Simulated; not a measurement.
zinc blende InSb, (001) cell, strained to InSb +3.0% (held in plane at the lattice of InSb strained by +3 %): strain +3.09 and +3.09 % in plane, -3.33 % along the normal after relaxing.

```xyz
4
Lattice="4.8374 0.0000 0.0000 0.0000 4.8374 0.0000 0.0000 0.0000 6.4152" Properties=species:S:1:pos:R:3 pbc="T T T"
In     0.0000     0.0000     0.0000
Sb     2.4187     0.0000     1.6038
In     2.4187     2.4187     3.2076
Sb     0.0000     2.4187     4.8114
```

Values marked by level come from PBE (plane waves to 420 eV, PAW); r2SCAN (plane waves to 500 eV, PAW); HSE06 (plane waves to 420 eV, PAW). Geometries and values that name no level are of the first. Scalar-relativistic, without spin–orbit coupling; with elements this heavy it can move edges by tenths of an eV. Its k-point mesh 7×7×5, Fermi–Dirac width 0.01 eV. HSE06 ran on meshes of its own (4×4×3); its edges and gaps are taken over the mesh and over extra points off it, mostly where PBE has its edges.

All levels ran on one geometry.

```csv
level,mesh,gap (eV),valence edge over the mean potential (eV),conduction edge (eV)
PBE,7×7×5,under 0.05,–,–
r2SCAN,7×7×5,under 0.05,–,–
HSE06,4×4×3,under 0.05,–,–
```
